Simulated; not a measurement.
# A computed series for GaN: response to strain

The parent structure is GaN in the zinc blende structure (space group F-43m, No. 216; a = 4.498 Å). Axes: x, y, z lie along the cube axes.

Strains are applied to the cell and any free atomic positions relax.

Calculations: DFT with PBEsol, PAW potentials and a 420 eV plane-wave cutoff, scalar-relativistic without spin-orbit coupling.

Candidates:
(a) uniaxial strain ε_zz = +1.50 %
(b) uniaxial strain ε_zz = −2.50 %
(c) uniaxial strain ε_zz = +1.00 %
(d) uniaxial strain ε_zz = −3.00 %

Notes on the quantities. energy relative to the base: free energy F.

Task: Order them by energy relative to the base, highest first.

Result: (d) uniaxial strain ε_zz = −3.00 % (+8.8 meV/atom), (b) uniaxial strain ε_zz = −2.50 % (+6.1 meV/atom), (a) uniaxial strain ε_zz = +1.50 % (+2.2 meV/atom), (c) uniaxial strain ε_zz = +1.00 % (+1.0 meV/atom)

No phonon test of stability was made. This is not the structure that GaN has at room temperature and ambient pressure.
